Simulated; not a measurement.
Worked example: zone-centre phonon calculation of Ir₃Os (Pm-3m, 4 atoms in the cell).

Method of the run: LDA (PW92), PAW files made with PBE (plane waves).

```
CELL_PARAMETERS angstrom
      3.84807     0.00000     0.00000
      0.00000     3.84807     0.00000
      0.00000     0.00000     3.84807
ATOMIC_POSITIONS crystal
  Os 0.00000 0.00000 0.00000
  Ir 0.00000 0.50000 0.50000
  Ir 0.50000 0.00000 0.50000
  Ir 0.50000 0.50000 0.00000
```

Reference input (self-consistent single point, DFT, PBEsol, plane waves, PAW files made with PBE): kpoints.mp_grid.grid = 11 11 11; hamiltonian.xc = pbesol; hamiltonian.pseudopotentials = {kind: paw} (the program's default PAW files); scf.occupations.method = fermi_dirac; scf.occupations.width = 0.1 eV. This run's input differs from it in these lines:

Input:
```diff
@@ -14,3 +14,3 @@
 hamiltonian:
-  xc: pbesol
+  xc: lda
   pseudopotentials: { paw: { folder: ./paw }, kind: paw }
@@ -18,6 +18,4 @@
   occupations: { method: fermi_dirac, width: 0.1 }
-output:
-  forces: true
-  eigenvalues: true
-  stress: true
+phonons:
+  method: dfpt
```

Log, with long lists cut:

```
SCF iter   1: F=—  HF=-46113.545954 eV  |F-HF|=—  |Δ(HF+E_count)|=         —  Δρ=5.30e-2  dr2=1.24e0  ethr=3.10e-3  ⟨swp⟩=5.4  Hψ=29705  notcnv=0
all-band conjugate gradients solve this SCF's bands
preconditioner: auto → Kerker (q_TF=auto, 2.803 Å⁻¹)
SCF iter   2: F=—  HF=-46113.200752 eV  |F-HF|=—  |Δ(HF+E_count)|=   3.45e-1  Δρ=2.83e-2  dr2=3.41e-1  ethr=1.85e-3  ⟨swp⟩=2.0  Hψ=11750  notcnv=0
   [... lines left out ...]
SCF iter   6: F=—  HF=-46113.078542 eV  |F-HF|=—  |Δ(HF+E_count)|=   6.10e-7  Δρ=1.62e-5  dr2=2.41e-7  ethr=5.80e-9  ⟨swp⟩=2.3  Hψ=13075  notcnv=0
SCF iter   7: F=—  HF=-46113.078542 eV  |F-HF|=—  |Δ(HF+E_count)|=   7.11e-8  Δρ=3.10e-6  dr2=5.59e-9  ethr=3.60e-10  ⟨swp⟩=2.0  Hψ=12318  notcnv=0
SCF iter   8: F=—  HF=-46113.078542 eV  |F-HF|=—  |Δ(HF+E_count)|=   1.32e-9  Δρ=5.77e-7  dr2=1.72e-10  ethr=8.35e-12  ⟨swp⟩=2.0  Hψ=12764  notcnv=0
SCF iter   9: F=-46113.078542 eV  HF=-46113.078542 eV  |F-HF|=0.00e0  |Δ(HF+E_count)|=  3.64e-11  Δρ=9.31e-8  dr2=4.00e-12  ethr=1.00e-12  ⟨swp⟩=5.9  Hψ=37258  notcnv=0
SCF 1 converged in 9 iterations: F = -46113.078542 eV  dr2 = 4.00e-12
DFPT response loops at Γ: preconditioner auto → Kerker (q_TF=auto, 2.803 Å⁻¹) (partly filled bands, converged f_vac=0.000) …
Free energy (F): -46113.078542 eV
Internal energy: -46112.962031 eV  (E = F + TS)
E sigma→0 (E₀):  -46113.020287 eV
Entropy (-TS):   -0.116510 eV (-29.128 meV/atom)
Fermi energy:    25.224102 eV
--- Phonons (Γ-DFPT): 3 representative perturbations + reference, on 216 of 1331 k-points (Σ response iterations 9) ---
  k mesh reduced under 8 symmetry operations, with k and −k counted as one. Each operation leaves every solved displacement unchanged or reverses it
  ASR residual: 1.195e-3 → 0.000e0 eV/Å²; symmetrization residual: 1.106e-5 eV/Å²
  ASR residual per site (eV/Å²): 1.09e-3 1.20e-3 1.20e-3 1.20e-3
  Γ frequencies (cm⁻¹): 0.00 0.00 0.00 129.70 129.70 129.70 131.07 131.07 131.07 162.58 162.58 162.58
  non-analytic LO–TO correction: not included (Born effective charges unavailable; polar crystals: no LO–TO splitting at Γ)
```

The run converged in 9 iterations. 

Summary of the result:
| Item | Value |
|---|---|
| Free energy E − TS (on the zero of these files) | -46113.0785 eV |
| Fermi level (on the code's own zero) | 25.22 eV |
| Zone-centre frequencies (cm⁻¹; negative means imaginary) | 0, 0, 0, 130, 130, 130, 131, 131, 131, 163, 163, 163 |

The starting cell comes from a database of computed structures (which also holds hypothetical and non-ambient phases and stackings), without a prior relaxation at this level. Spin polarisation is off.

Cost on one core of a shared machine: roughly 2 min.
